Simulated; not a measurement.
Base system: CaF2 in the fluorite structure (space group Fm-3m, No. 225; a = 5.4206 Å).

The other end (x = 1) is KF2 in the fluorite structure (space group Fm-3m, No. 225; ferromagnetic; a hypothetical phase, not in the database extracts checked): 19.30 Å³/atom, gap zero; this end may not be an ambient phase.

All numbers come from PBEsol (PAW, without spin-orbit coupling).

Before the change:

| Item | Result |
|---|---|
| Shortest interatomic distance | 2.347 Å |

Modification: a fraction x = 0.333 of the Ca sites is given to K, ordered in a cell of 9 atoms (starting symmetry I4/mmm) and fully relaxed. The cell is hypothetical: no fluorine vacancy makes up for the missing electron, so each K leaves a hole in the F 2p bands. It was run spin-polarised and ended with a moment of 0.99 μB per cell.

Starting cell:

```
KCa2F6
1.0
    0.00000    -2.84062    -2.84062
    0.00000    -2.84062     2.84062
   -8.52186     2.84062     0.00000
Ca K F
2 1 6
Direct
  0.00000   0.00000   0.00000
  0.33333   0.33333   0.66667
  0.66667   0.66667   0.33333
  0.41667   0.91667   0.83333
  0.75000   0.25000   0.50000
  0.08333   0.58333   0.16667
  0.25000   0.75000   0.50000
  0.58333   0.08333   0.16667
  0.91667   0.41667   0.83333
```

Question: How does this affect the shortest interatomic distance?

Answer: The shortest interatomic distance shrinks by 0.010 Å (2.347 Å → 2.337 Å).

Question: Predict the new mixing energy.

Answer: The mixing energy amounts to -0.01 eV/atom (to 0.01 eV only: unlike meshes or grids) (against an end that may be hypothetical).

Other magnetic orders, and holes trapped on a few F atoms, were not ruled out. These are small ordered cells, not random alloys; other orderings at the same x differ. Stability against distortions was not tested.
